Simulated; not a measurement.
Adsorption energy and surface dipole of Cl on the 1x1 (100) surface of monoclinic ZrO2 (cut with top plane 2 O), one in a 1x1 cell, started at the site 'hollow O-O-O', worked from the runs' numbers; total energies count from the potentials' own zero.

Host crystal: monoclinic ZrO2, with a band gap (PBE, scalar-relativistic without spin-orbit coupling).

The numbers are results of PBE (plane waves to 420 eV, PAW), not measurements.

Slab: 25 atoms, 9.4 Å thick at the start under the adsorbate (thin: gaps and levels are the slab's own); k 4x4x1, smearing 0.01 eV, dipole-corrected; 12 atoms held, the rest relaxed; no symmetry held; spin-polarised, ending with about 1.0 μB a cell; orders that need a larger cell were not tried, no spin-orbit, no U, no dispersion correction. At the end it is bonded to Zr. In PBE it is, or lies within 0.03 eV of, the lowest of the starts that converged.

| quantity | value |
|---|---|
| slab with the adsorbate | -43666.664 eV |
| clean slab, same cell and mesh | -42587.328 eV |
| reference, ½ Cl2(g) | -1079.444 eV |
| area of the cell | 28.19 Å² |
| change of the step from the bottom to the top vacuum level | 0.421 eV |

What is the adsorption energy against this reference?

E(slab + adsorbate) − E(slab) − E(reference) = 0.11 eV, so in this state the adsorbate is less stable than in the reference, at a coverage of 3.55 a nm².

What dipole does adsorption add to the slab along the outward normal (Helmholtz relation, ε₀ = 0.005526 e/(V·Å))?

p = −ε₀·A·ΔV = -0.066 e·Å = -0.32 D; its negative end points to the vacuum, which raises the vacuum level.
